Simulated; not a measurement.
Short convergence ladders for GaSb (F-43m, 2 atoms in the cell)

```
CELL_PARAMETERS angstrom
      0.00000     3.06525     3.06525
      3.06525     0.00000     3.06525
      3.06525     3.06525     0.00000
ATOMIC_POSITIONS crystal
  Ga 0.00000 0.00000 0.00000
  Sb 0.25000 0.25000 0.25000
```

Base method: PBEsol, default PAW files made with PBE (plane waves).

Base settings: basis.ecutwfc = 420 eV; kpoints.mp_grid.grid = 7 7 7; hamiltonian.xc = pbesol; hamiltonian.pseudopotentials = {kind: paw} (the program's default PAW files); scf.occupations.method = fermi_dirac; scf.occupations.width = 0.02 eV.

**Zone-centre phonons against the cutoff**

In this ladder: phonons.method = dfpt.

The mesh stays at the base's, so the ladder's end is converged at best in this setting alone.

Frequencies are those of the unrelaxed cell, without the LO-TO term of polar crystals.

Only quantities that move along the ladder and can be compared are tabulated.

```csv
basis.ecutwfc,highest zone-centre frequency (cm⁻¹)
210 eV,236.6
250 eV,187.4
295 eV,200.9
355 eV,203.0
420 eV,202.8
505 eV,202.8
630 eV,202.8
```

Coarsest basis.ecutwfc that holds the highest zone-centre frequency within 10 cm⁻¹ of the last step, with all finer ones: 295 eV; the step before is off by 15 cm⁻¹.

**The force threshold of a relaxation**

On GaSb (R3m, 2 atoms in the cell): one atom moved by 0.15 angstrom.

In this ladder: relax = atoms. The threshold applies to the largest force component, whereas the table gives the length of the largest force vector, which can exceed it (at 0.2 eV/Å, the largest component left is 0.185 eV/Å).

The mesh stays at the base's, so the ladder's end is converged at best in this setting alone.

Only quantities that move along the ladder and can be compared are tabulated.

| relax.f_tol | free energy less the last step's (meV/atom) | largest force left (eV/Å) | relaxation steps |
|---|---|---|---|
| 0.2 eV/Å | 3.71 | 0.3210 | 3 |
| 0.1 eV/Å | 0.00 | 0.0032 | 3 |
| 0.05 eV/Å | 0.00 | 0.0030 | 3 |
| 0.03 eV/Å | 0.00 | 0.0030 | 4 |
| 0.02 eV/Å | 0.00 | 0.0030 | 4 |
| 0.01 eV/Å | 0.00 | 0.0029 | 4 |
| 0.005 eV/Å | 0.00 | 0.0029 | 4 |
| 0.002 eV/Å | 0.00 | 0.0028 | 4 |
| 0.001 eV/Å | 0.00 | 0.0002 | 5 |

Coarsest relax.f_tol that holds the largest force left within 0.01 eV/Å of the last step, with all finer ones: 0.1 eV/Å; the step before is off by 0.32 eV/Å.

Coarsest relax.f_tol that holds the free energy within 0.5 meV/atom of the last step, with all finer ones: 0.1 eV/Å; the step before is off by 3.7 meV/atom.

On the base run: the starting cell has typed, rounded lattice constants, without a prior relaxation at this level. Its lattice was rescaled by up to half a per cent. The run gives no clean gap (levels at the Fermi energy touch, overlap or are partly filled at this smearing), which alone does not show that the compound is a metal.

Keys are those of the program.
